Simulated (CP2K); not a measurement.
# Converging the k-point mesh: HfO2 (I4mm, 3 atoms in the cell)

```yaml
crystal:
  lattice:
    - [3.58133, 0.00000, 0.00000]
    - [1.79066, 3.10152, 0.00000]
    - [1.79066, 1.03384, 2.92414]
  atoms:
    - { symbol: Hf, position: [0.00987, 0.00987, 0.99013] }
    - { symbol: O, position: [0.25000, 0.25000, 0.25000] }
    - { symbol: O, position: [0.75000, 0.75000, 0.75000] }
```

Method: PBE, GPW, DZVP-MOLOPT-SR-GTH basis, GTH-PBE potentials (GTH_POTENTIALS) (CP2K).

Base settings: CUTOFF = 500 Ry; REL_CUTOFF = 50 Ry; SMEAR/METHOD = FERMI_DIRAC; ELECTRONIC_TEMPERATURE = 232.09 K; KPOINTS/SCHEME = MONKHORST-PACK 4 4 4; GAMMA_CENTERED = T; XC_FUNCTIONAL = PBE; Hf/BASIS_SET = DZVP-MOLOPT-SR-GTH; Hf/POTENTIAL = GTH-PBE-q12; O/BASIS_SET = DZVP-MOLOPT-SR-GTH.

Moved along: GAMMA_CENTERED.

The second cell is the first with its lattice scaled by 0.98.

Only quantities that move along the ladder and can be compared are tabulated.

The starting cell has typed, rounded lattice constants, without a prior relaxation at this level. Its lattice was rescaled by up to half a per cent. One atom was moved a little off its site on purpose. Spin-orbit coupling is off. Values carry the incompleteness of an atom-centred basis.

Steps (KPOINTS/SCHEME): MONKHORST-PACK 2 2 2; MONKHORST-PACK 3 3 3; MONKHORST-PACK 4 4 4; MONKHORST-PACK 5 5 5; MONKHORST-PACK 6 6 6; MONKHORST-PACK 7 7 7; MONKHORST-PACK 8 8 8; MONKHORST-PACK 9 9 9; MONKHORST-PACK 10 10 10; MONKHORST-PACK 11 11 11; MONKHORST-PACK 12 12 12.

Problem. What is the coarsest KPOINTS/SCHEME that holds the pressure within 0.05 GPa of the last step, with all finer ones?

Solution. MONKHORST-PACK 3 3 3; the step before is off by 3.8 GPa.

Problem. What is the coarsest KPOINTS/SCHEME that holds the energy of the compressed cell less the first within 2 meV/atom of the last step, with all finer ones?

Solution. MONKHORST-PACK 3 3 3; the step before is off by 17 meV/atom.

```csv
KPOINTS/SCHEME,free energy less the last step's (meV/atom),energy of the compressed cell less the first (meV/atom),pressure (GPa),largest difference of a force vector from the last step's (eV/Å),gap on the mesh (eV)
MONKHORST-PACK 2 2 2,173.30,38.77,1.56,0.314,3.721
MONKHORST-PACK 3 3 3,3.87,21.79,-2.25,0.021,4.548
MONKHORST-PACK 4 4 4,0.54,21.87,-2.24,0.002,3.963
MONKHORST-PACK 5 5 5,0.08,21.85,-2.25,0.000,4.156
MONKHORST-PACK 6 6 6,0.03,21.86,-2.25,0.000,3.963
MONKHORST-PACK 7 7 7,0.01,21.85,-2.25,0.000,4.051
MONKHORST-PACK 8 8 8,0.00,21.85,-2.25,0.000,3.963
MONKHORST-PACK 9 9 9,0.00,21.85,-2.25,0.000,4.013
MONKHORST-PACK 10 10 10,0.00,21.85,-2.25,0.000,3.963
MONKHORST-PACK 11 11 11,0.00,21.85,-2.25,0.000,3.996
MONKHORST-PACK 12 12 12,0.00,21.85,-2.25,0.000,3.963
```

The energy difference between the two cells stays within 1 meV/atom of the last step's from MONKHORST-PACK 3 3 3 on, the total only from MONKHORST-PACK 4 4 4 on: much of the error is common to both cells and cancels.

The gap on the mesh jumps up and down from mesh to mesh; it is no smooth measure of convergence.
